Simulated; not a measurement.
## A computed series for RbMnF3: element substitutions

The parent structure is RbMnF3 in the cubic perovskite structure (space group Pm-3m, No. 221; a = 4.223 Å; ferromagnetic).

Each row replaces one element on all its sites; cell and atoms are relaxed.

The values are results of plane-wave PAW DFT at the PBEsol level (unnamed code 420 eV), spin-orbit coupling left out, not measurements.

```tsv
variant	band gap	lattice parameter a
base	1.37 eV	4.223 Å
F → Br	0.65 eV	5.276 Å
Rb → Li	zero	4.109 Å
Rb → Sr	zero	4.281 Å
```

No phonon test of stability was made. As relaxed here, RbMnBr3, LiMnF3 and SrMnF3 are hypothetical phases, not in the database extracts checked. No Hubbard U is applied and the magnetic state is the run's own (RbMnBr3 ferromagnetic; RbMnF3 ferromagnetic; LiMnF3 ferromagnetic; SrMnF3 ferromagnetic); other magnetic orders, which need larger cells, were not tried and can change the gap. A gap here joins edges of opposite spin (a spin-flip gap). Many cubic perovskites are stable only at high temperature; tilts and polar distortions were not tested.
